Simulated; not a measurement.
Input:

```yaml
crystal:
  lattice:
    - [4.11465, 0.00000, 0.00000]
    - [0.00000, 4.11465, 0.00000]
    - [2.05732, -2.05732, 2.81711]
  atoms:
    - { symbol: Zn, position: [0.00000, 0.00000, 0.00000] }
    - { symbol: Se, position: [0.75000, 0.75000, 0.50000] }
```

No spin polarisation.

All numbers come from PBE, PAW, 420 eV (no spin-orbit coupling). k-mesh 10×10×10 (Γ-centred); smearing 0.05 eV (Fermi–Dirac).

Question: Predict the band gap, gap character and valence-band top at Γ.

Answer: Band gap: 1.03 eV
Gap character: direct at Γ
Valence-band top at Γ (three highest levels, from the VBM): 0.00, -0.11, -0.11 eV

The cells carry an imposed strain or load. Stability against distortions was not tested. The cell was made from ZnSe in the zinc blende structure (space group F-43m, No. 216) by this change: biaxial strain +1.50 %, plane normal [001], relaxed out of plane.
